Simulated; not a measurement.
Data:

```yaml
crystal:
  lattice:
    - [0.00000, 3.83672, 3.83672]
    - [3.83672, 0.00000, 3.83672]
    - [3.83672, 3.83672, 0.00000]
  atoms:
    - { symbol: Rb, position: [0.75000, 0.75000, 0.75000] }
    - { symbol: Rb, position: [0.25000, 0.25000, 0.25000] }
    - { symbol: S, position: [0.00000, 0.00000, 0.00000] }
```

Calculation: r2SCAN, rigid bands (plane waves, PAW, scalar-relativistic). Condition of this run: functional r2SCAN on the same cell. Cell: cell and atoms relaxed with PBEsol.

Q: Predict the hole conductivity mass (n e² τ/σ) at 300 K, by direction if it differs.

A: 4.3 mₑ.

Q: What conductivity effective mass do dilute electrons have at 300 K?

A: 0.37 mₑ.

Q: And the band gap?

A: 2.44 eV at this level; semilocal functionals usually fall short of the measured gap.

Rigid bands, one relaxation time for all states, no polarons. Spin-orbit coupling is left out; where it splits the top of the valence band it changes the hole mass and lowers the gap by about a third of the splitting. Geometry: cell and atoms relaxed with PBEsol.

Formula and space group known from diffraction (Crystallography Open Database), not checked to be the room-temperature form: Rb2S (Fm-3m).
